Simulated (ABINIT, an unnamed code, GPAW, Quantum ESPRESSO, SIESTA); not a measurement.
## Code comparison for MgSe (F-43m, 2 atoms in the cell)

Self-consistent single point.

```yaml
crystal:
  lattice:
    - [0.00000, 2.96893, 2.96893]
    - [2.96893, 0.00000, 2.96893]
    - [2.96893, 2.96893, 0.00000]
  atoms:
    - { symbol: Mg, position: [0.00000, 0.00000, 0.00000] }
    - { symbol: Se, position: [0.25000, 0.25000, 0.25000] }
```

Shared settings, as the unnamed code writes them: kpoints.mp_grid.grid = 1 1 1; scf.occupations.method = fermi_dirac; scf.occupations.width = 0.02 eV. Potentials and cutoffs stand in the table.

| code | model | pressure (GPa) | cutoff |
|---|---|---|---|
| Quantum ESPRESSO | PBEsol, PseudoDojo standard norm-conserving (PBESOL) pseudopotentials | 20.59 | 90 Ry |
| GPAW | PBEsol, GPAW PAW datasets PBEsol (made by gpaw-setup) | 20.66 | 800 eV |
| ABINIT | PBEsol, PAW (JTH v2.0 PBE PAW, files made for PBE) | 20.41 | 544 eV |
| unnamed code | PBEsol, PAW files made with PBE | 20.42 | default |
| SIESTA | GGA PBEsol, numerical atomic orbitals DZP, PseudoDojo PBEsol standard norm-conserving potentials (rewritten from UPF to PSML) | 26.98 | grid 350 Ry |

The spread over the programs that give each value: pressure within 6.57 GPa.

SIESTA uses small atom-centred bases, whose incompleteness enters pressures, forces and empty levels differently from a plane-wave cutoff. The unnamed code's pressure is given at a fixed set of plane waves, as the other plane-wave codes print theirs. In the pressure, SIESTA (by 6.47) lies more than 1 GPa from the median of the plane-wave programs.

On the base mesh (7 7 7) the same programs gave: the unnamed code pressure -0.03 GPa, gap on the mesh 2.518 eV; Quantum ESPRESSO pressure -0.01 GPa; ABINIT pressure -0.09 GPa; GPAW pressure 0.05 GPa; SIESTA pressure 1.93 GPa.

The values differ from the base mesh's, so the mesh still matters here: the table compares the programs at equal settings.

The starting cell comes from a database of computed structures (which also holds hypothetical and non-ambient phases and stackings), without a prior relaxation at this level.

Left out of this page: CP2K (on another mesh); Elk (not drawn, or without a comparable value).

Keys are those of the unnamed code.
